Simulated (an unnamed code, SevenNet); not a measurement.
# Cubic perovskite RbZnF₃: properties by level of theory

Reference values: lattice constant a 4.122 Å (measured, temperature not stated, no zero-point or thermal correction; as tabulated in Moreira and Dias (2007), arXiv:cond-mat/0703451).

| level (code) | lattice parameter a (Å) | bulk modulus B0 (GPa) |
|---|---|---|
| SevenNet-0 (SevenNet) | 4.189 | 66.6 |
| LDA (unnamed code) | (withheld) | 94.9 |
| PBEsol (unnamed code) | (withheld) | (withheld) |
| HSE06 (unnamed code) | (withheld) | 75.4 |
| PBE0 (unnamed code) | (withheld) | 76.0 |

Question: What belongs in the gaps?

Answer: 
- LDA (unnamed code), lattice parameter a (Å): 4.027
- PBEsol (unnamed code), lattice parameter a (Å): 4.106
- PBEsol (unnamed code), bulk modulus B0 (GPa): 78.8
- HSE06 (unnamed code), lattice parameter a (Å): 4.139
- PBE0 (unnamed code), lattice parameter a (Å): 4.135

Machine-learned potentials (SevenNet-0) are trained on DFT data, which may include these solids.

Caveats: the relaxation could not lower the start's symmetry, so the cell can be a saddle point above a distorted one (SevenNet-0, LDA, PBEsol, HSE06, PBE0). The unnamed code's density-functional and Hartree–Fock values are scalar-relativistic unless marked +SOC, with PAW data made under PBE.

Computed values are for the static lattice.
